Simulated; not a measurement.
A structure of (Ga,In)2O3 alloy cell GaIn3O6 (beta-gallia start) off equilibrium:

```
CELL_PARAMETERS angstrom
     -0.00533    -6.69278    -0.00183
     12.87912     0.00945    -2.99203
     -0.01089     0.00175     6.33596
ATOMIC_POSITIONS crystal
  In 0.00887 0.09890 0.81399
  In 0.49918 0.10578 0.81047
  In 0.25595 0.58612 0.79167
  In 0.74350 0.58430 0.78980
  Ga 0.00182 0.91688 0.21385
  In 0.49367 0.91487 0.20934
  In 0.25085 0.39654 0.19503
  Ga 0.74408 0.40280 0.19072
  In 0.99729 0.65535 0.30795
  In 0.50291 0.65588 0.31592
  Ga 0.24722 0.16162 0.32790
  In 0.75248 0.16212 0.31712
  In 0.99517 0.33757 0.67980
  Ga 0.49443 0.33665 0.68233
  In 0.24712 0.84324 0.68667
  In 0.75430 0.84670 0.69252
  O  0.02236 0.17839 0.13323
  O  0.47846 0.16376 0.13715
  O  0.25203 0.66210 0.10903
  O  0.74760 0.66638 0.10468
  O  0.00282 0.84758 0.91893
  O  0.49914 0.83133 0.89281
  O  0.26406 0.32491 0.87122
  O  0.73005 0.33240 0.88959
  O  0.01149 0.17133 0.55068
  O  0.49645 0.18241 0.55933
  O  0.24599 0.67042 0.55150
  O  0.75594 0.67334 0.55677
  O  0.00219 0.83477 0.42982
  O  0.50107 0.82891 0.44810
  O  0.26098 0.31986 0.44644
  O  0.74224 0.33226 0.42687
  O  0.98151 0.48219 0.22864
  O  0.51470 0.48637 0.23623
  O  0.23028 0.00464 0.26466
  O  0.76627 0.99518 0.25579
  O  0.00049 0.49959 0.73383
  O  0.49783 0.48629 0.72303
  O  0.25720 0.00736 0.74727
  O  0.75004 0.01289 0.75931
```

These are PBE (plane waves to 420 eV, PAW) values and carry that method's errors. Scalar-relativistic, without spin–orbit coupling. Its k-point mesh 4×2×4, Fermi–Dirac width 0.01 eV.

**Question.** What forces act on the atoms (eV/Å, in the order given), and what is the pressure?

**Answer.** 
```tsv
atom	Fx	Fy	Fz
In1	-0.243	-0.083	-0.116
In2	-0.145	0.106	-0.057
In3	-0.198	0.073	-0.028
In4	-0.200	-0.047	-0.011
Ga5	0.120	0.007	0.082
In6	0.142	-0.038	-0.004
In7	0.132	-0.026	0.099
Ga8	0.195	-0.013	0.120
In9	-0.051	0.033	-0.011
In10	0.010	-0.036	0.004
Ga11	-0.029	0.016	-0.003
In12	-0.056	0.032	0.116
In13	0.176	-0.091	-0.142
Ga14	0.018	0.138	-0.161
In15	0.105	-0.146	0.013
In16	0.004	0.141	-0.019
O17	0.074	0.056	-0.123
O18	0.000	-0.076	0.016
O19	0.023	-0.033	0.071
O20	0.066	0.022	0.023
O21	-0.170	-0.026	-0.225
O22	-0.032	0.002	-0.030
O23	-0.023	-0.037	-0.006
O24	-0.174	-0.007	0.013
O25	0.101	0.089	0.134
O26	-0.014	-0.079	0.092
O27	0.080	-0.007	0.056
O28	0.152	0.036	0.032
O29	-0.135	0.028	0.083
O30	-0.074	-0.006	-0.044
O31	-0.063	0.033	-0.005
O32	-0.123	-0.025	0.027
O33	-0.080	-0.111	-0.007
O34	0.049	0.125	0.040
O35	-0.085	-0.160	-0.006
O36	-0.038	0.163	0.016
O37	0.023	-0.037	-0.030
O38	0.315	0.008	0.006
O39	0.041	-0.020	-0.029
O40	0.105	-0.002	0.011
```

Pressure: -0.51 GPa.
